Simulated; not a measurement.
Response to strain in ZrN

Start from ZrN in the rock salt structure (space group Fm-3m, No. 225; a = 4.596 Å; relaxed with 0.1 eV smearing). Axes: x, y, z lie along the cube axes.

Strains are applied to the cell and any free atomic positions relax; under biaxial strain the out-of-plane vector relaxes too.

Computed with plane-wave PAW DFT at the PBE level (unnamed code 420 eV), scalar-relativistic without spin-orbit coupling, earlier PAW set.

Notes on the quantities. energy relative to the base: free energy F.

| variant | space group | energy relative to the base | volume per atom |
|---|---|---|---|
| base | Fm-3m (No. 225) | 0 meV/atom | 12.13 Å³ |
| biaxial strain +1.17 %, plane normal [001], relaxed out of plane | I4/mmm (No. 139) | +5.9 meV/atom | 12.36 Å³ |
| biaxial strain +0.86 %, plane normal [110], relaxed out of plane | Immm (No. 71) | +2.7 meV/atom | 12.27 Å³ |
| biaxial strain +3.75 %, plane normal [110], relaxed out of plane | Immm (No. 71) | +48 meV/atom | … |
| uniaxial strain ε_xx = −1.83 % | I4/mmm (No. 139) | +7.2 meV/atom | 11.91 Å³ |
| uniaxial strain ε_xx = +2.53 % | I4/mmm (No. 139) | +12 meV/atom | 12.44 Å³ |
| uniaxial strain ε_zz = +5.96 % | I4/mmm (No. 139) | … | 12.85 Å³ |
| tensor shear ε_xz = −1.80 % | Immm (No. 71) | +5.9 meV/atom | 12.13 Å³ |
| tensor shear ε_xy = +2.93 % | Immm (No. 71) | … | 12.12 Å³ |
| tensor shear ε_yz = −0.89 % | Immm (No. 71) | … | 12.13 Å³ |

**Question.** Some entries are withheld; estimate them.

**Answer.** 
- biaxial strain +3.75 %, plane normal [110], relaxed out of plane, volume per atom: 12.75 Å³
- uniaxial strain ε_zz = +5.96 %, energy relative to the base: +56 meV/atom
- tensor shear ε_xy = +2.93 %, energy relative to the base: +16 meV/atom
- tensor shear ε_yz = −0.89 %, energy relative to the base: +1.5 meV/atom

A biaxial case was relaxed in a doubled cell and then solved in the primitive one. No phonon test of stability was made. All final runs are without spin polarisation. An odd electron count without spin: ZrN.
